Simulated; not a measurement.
# Alloy series in SnO2

Start from SnO2 in the rutile structure (space group P4_2/mnm, No. 136).

```
SnO2
1.0
    4.82756     0.00000     0.00000
    0.00000     4.82756     0.00000
    0.00000     0.00000     3.23791
Sn O
2 4
Cartesian
  0.00000   0.00000   0.00000
  2.41378   2.41378   1.61895
  1.48012   1.48012   0.00000
  3.89390   0.93366   1.61895
  0.93366   3.89390   1.61895
  3.34744   3.34744   0.00000
```

The other end (x = 1) is PbO$_{2}$ in the rutile structure (space group P4_2/mnm, No. 136): 14.82 Å³/atom, gap zero.

Pb replaces a fraction x of Sn; each row is one arrangement (x, atoms in the cell, starting space group or random), fully relaxed.

The values are results of PBE/PAW, no SOC, earlier PAW set, not measurements.

Notes on the quantities. mixing energy: to 0.01 eV only: unlike meshes or grids; deviation of the volume from the linear: Vegard-type) interpolation.

| case | mixing energy | deviation of the volume from the linear |
|---|---|---|
| x(Pb) = 0.25, 12 atoms, Immm | +0.01 eV/atom | -0.3 % |
| x(Pb) = 0.5, 12 atoms, I4_1md | +0.02 eV/atom | -0.5 % |
| x(Pb) = 0.5, 6 atoms, Cmmm | +0.02 eV/atom | -0.3 % |
| x(Pb) = 0.5, 12 atoms, P2_1/c | +0.01 eV/atom | -0.6 % |
| x(Pb) = 0.75, 12 atoms, C2/m | +0.01 eV/atom | -0.3 % |
| x(Pb) = 0.75, 12 atoms, Immm | +0.01 eV/atom | -0.3 % |
| x(Pb) = 0.75, 12 atoms, Pmmm | +0.02 eV/atom | -0.2 % |

These are small ordered cells, not random alloys; other orderings at the same x differ. Spin-orbit coupling, missing from the scalar runs, can matter with Pb. No phonon test of stability was made. The final runs are not spin-polarised. Gaps under 0.05 eV, about the width of the smearing, are given as zero. A zero or small gap of Sn3PbO8, PbO2, SnPbO4 and SnPb3O8 can be the functional's error rather than a property of the material.
